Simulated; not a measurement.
Start of a relaxation of fcc Al (1 1 1) on zinc-blende InAs (1 1 0) (film strained to the substrate, started from cuts of the bulks and a machine-learned relaxation; slabs As18In18 and Al44, which can lie off the formulas), prepared with a machine-learned potential:

```xyz
80
Lattice="7.5759 0.0000 0.0108 -7.5759 10.7139 -0.0122 2.3475 -4.1695 22.9002" Properties=species:S:1:pos:R:3 pbc="T T T"
As    -2.2352     5.1612     0.7220
As    -4.3008     8.9042     1.1163
As     0.8085     1.8973     1.1031
As     2.0847     5.4226     3.4992
As    -0.5322     8.9663     3.3486
As     4.5652     1.8291     3.4412
As     0.6819     1.8002     5.5445
As    -1.7764     5.4194     5.5771
As    -4.3293     8.9924     5.5783
As     4.4745     1.8075     7.8470
As     2.0131     5.4321     7.7916
As    -0.5492     8.9812     7.8100
As     3.2293    -1.7786    10.0982
As     0.7057     1.8703     9.9735
As    -1.7699     5.4737     9.9295
As     7.2878    -1.6774    12.1595
As     4.4021     1.9641    12.2740
As     1.2454     4.9811    12.8679
In    -0.4982     0.9309     3.2713
In    -2.9761     4.4956     3.3819
In    -5.5710     8.0948     3.3725
In     0.8605     4.6761     1.2719
In    -1.7952     7.8535     1.3235
In     3.3858     0.9358     1.2473
In    -5.5728     8.1346     7.8094
In    -0.5639     0.9386     7.7759
In    -3.0546     4.4820     7.7578
In     3.2153     0.9548     5.6240
In     0.7198     4.4672     5.6371
In    -1.7963     8.1125     5.5931
In    -3.0231     4.6517    12.1077
In    -5.6351     7.5214    11.9362
In    -0.6196     1.0127    12.1068
In    -1.7823     8.1684    10.0804
In     3.2190     0.9209    10.0682
In     0.7483     4.5416     9.9563
Al     2.8514     4.8553    14.8120
Al    -0.1009     5.7816    14.8388
Al    -2.7153     6.7537    14.7234
Al    -5.4598     7.7949    14.9373
Al     6.8803    -2.0119    14.6233
Al     4.2209    -1.1234    14.7806
Al     1.4381    -0.1132    14.7862
Al     6.2566     0.9391    15.0310
Al     3.5129     1.6875    14.6388
Al     0.7570     2.7847    14.5836
Al    -2.0669     3.7819    14.8307
Al     4.9667     2.2391    17.1140
Al     2.3619     3.1412    16.9384
Al    -0.3233     3.9518    16.9660
Al    -3.0958     5.1658    17.0668
Al     1.6338     6.0422    17.0270
Al    -1.0897     7.1269    17.1008
Al     3.7991    -2.7298    17.1167
Al     0.9638    -1.6865    17.1453
Al     5.8706    -0.8029    17.0958
Al     3.1183     0.1051    17.0464
Al     0.4265     1.1530    17.1072
Al    -0.1500    -0.3869    19.4609
Al     4.6756     0.5072    19.3019
Al     2.0115     1.4537    19.3325
Al    -0.8475     2.4339    19.2917
Al     3.9408     3.6028    19.3559
Al     1.2763     4.4148    19.2572
Al    -1.3863     5.2658    19.2277
Al    -4.3545     6.4351    19.3308
Al     8.1319    -3.3866    19.3569
Al     5.3809    -2.3209    19.3829
Al     2.6149    -1.4841    19.4443
Al     2.1946    -3.0993    21.7996
Al     7.0796    -2.1800    21.6430
Al     4.3414    -1.0630    21.6406
Al     1.4449    -0.0218    21.6703
Al     6.1360     1.0373    21.6625
Al     3.5136     1.9339    21.5990
Al     0.8254     2.8594    21.4763
Al    -2.0104     3.7914    21.6420
Al     2.8213     4.8230    21.6878
Al     0.1624     5.7051    21.5920
Al    -2.5539     6.5752    21.3759
```

Level of theory: PBE (plane waves to 420 eV, PAW). No spin–orbit coupling; the runs are not spin-polarised. Its k-point mesh 4×3×1, Fermi–Dirac width 0.05 eV.

Held fixed: cell quantities a, b, gamma; free forces relaxed under 0.04 eV/Å.

Q: What does it relax into, and how much energy is released?

A: The energy falls by 1.107 eV, and the end has space group P1.

```xyz
80
Lattice="7.5759 0.0000 -0.0019 -7.5758 10.7137 -0.0768 2.3094 -4.3347 22.7786" Properties=species:S:1:pos:R:3 pbc="T T T"
As    -1.9815     5.3681     0.7606
As    -3.9944     8.9732     1.1363
As     0.8617     1.9037     1.0684
As     2.1712     5.5103     3.4426
As    -0.2111     9.1033     3.4376
As     4.7242     1.9098     3.4268
As     0.9482     1.9711     5.5784
As    -1.5982     5.5022     5.4920
As    -4.0406     9.0938     5.5696
As     4.7115     1.9793     7.8181
As     2.2205     5.5553     7.8527
As    -0.2446     9.0937     7.7310
As     3.5637    -1.5636    10.0550
As     0.8656     1.9554     9.8968
As    -1.6245     5.5642     9.9650
As     7.4564    -1.6017    12.2006
As     4.4552     2.3104    12.2537
As     0.9230     4.1914    12.8661
In    -0.3005     1.0735     3.3925
In    -2.8965     4.5812     3.3071
In    -5.2742     8.1846     3.3787
In     0.8869     4.7286     1.1972
In    -1.3151     8.3055     1.1538
In     3.5316     1.0373     1.2023
In    -5.2837     8.2415     7.7835
In    -0.3603     1.0390     7.7131
In    -2.8198     4.6653     7.7426
In     3.4616     1.0575     5.6482
In     0.9378     4.6469     5.6653
In    -1.5352     8.1731     5.5812
In    -3.5175     5.1198    11.9242
In    -5.2350     7.7393    11.9247
In    -0.5664     1.1447    12.0138
In    -1.4992     8.2252     9.9259
In     3.4094     1.1102    10.0214
In     0.8845     4.6322    10.0349
Al     2.6765     4.4917    14.6385
Al    -0.2649     5.5910    14.5589
Al    -2.9148     6.4197    14.5430
Al    -5.6440     7.3774    14.6640
Al     6.6658    -2.3747    14.4842
Al     3.9746    -1.3825    14.5915
Al     1.2849    -0.4372    14.5273
Al     6.0335     0.5585    14.7073
Al     3.3424     1.4367    14.4348
Al     0.6003     2.2873    14.5509
Al    -2.1842     3.5427    14.5408
Al     4.9131     1.9230    16.8351
Al     2.2053     2.8252    16.8112
Al    -0.5281     3.8061    16.7941
Al    -3.2771     4.7994    16.8820
Al     1.4730     5.7436    16.8446
Al    -1.2797     6.7888    16.9124
Al     3.5565    -2.9553    16.9364
Al     0.7763    -1.9807    16.8791
Al     5.6608    -1.0978    16.9054
Al     2.8823    -0.0702    16.9155
Al     0.1280     0.8741    16.9320
Al    -0.3361    -0.6358    19.2513
Al     4.5030     0.3341    19.1569
Al     1.7425     1.2775    19.1913
Al    -1.0089     2.2529    19.1521
Al     3.8048     3.2560    19.1510
Al     1.0805     4.2023    19.1106
Al    -1.6789     5.1090    19.1315
Al    -4.4875     6.1658    19.1023
Al     7.9247    -3.5405    19.2047
Al     5.2014    -2.6262    19.2277
Al     2.4313    -1.6801    19.1991
Al     2.0075    -3.2722    21.6685
Al     6.8319    -2.3032    21.5286
Al     4.0839    -1.2592    21.4265
Al     1.3137    -0.3897    21.4966
Al     6.0772     0.6603    21.5929
Al     3.4147     1.6670    21.4502
Al     0.6349     2.6157    21.3490
Al    -2.1342     3.5789    21.6085
Al     2.6541     4.5335    21.5143
Al    -0.0095     5.5250    21.3397
Al    -2.8596     6.3795    21.3019
```
